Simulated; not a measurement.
Take Al$_{2}$CdS$_{4}$ (space group I-4, No. 82; a = 5.521 Å, c = 10.154 Å) as the base. Axes: x, y, z lie along a, b, c of the conventional cell.

Level of theory: plane-wave PAW DFT at the PBEsol level (unnamed code 420 eV), no spin-orbit coupling.

It is then changed as follows: the cell is scaled by 0.9775 in all directions, atoms relaxed at fixed cell.

Question: Predict the stress tensor and what it implies for the stiffness.

Answer: Stress of the strained cell less that of the base (GPa, compression positive):
```
   3.17    0.00    0.00
   0.00    3.17    0.00
   0.00    0.00    3.27
```

Then B = −ΔP/(ΔV/V₀) with ΔV/V₀ = -0.0660 gives secant stiffness values (nonlinear terms included at this strain): B (at held cell shape, above the free-shape value) ≈ 49 GPa.

As a check, the harmonic strain energy −½ V₀ Δσ:ε is 15 meV/atom; the computed energy rise is 14 meV/atom.

No phonon test of stability was made.
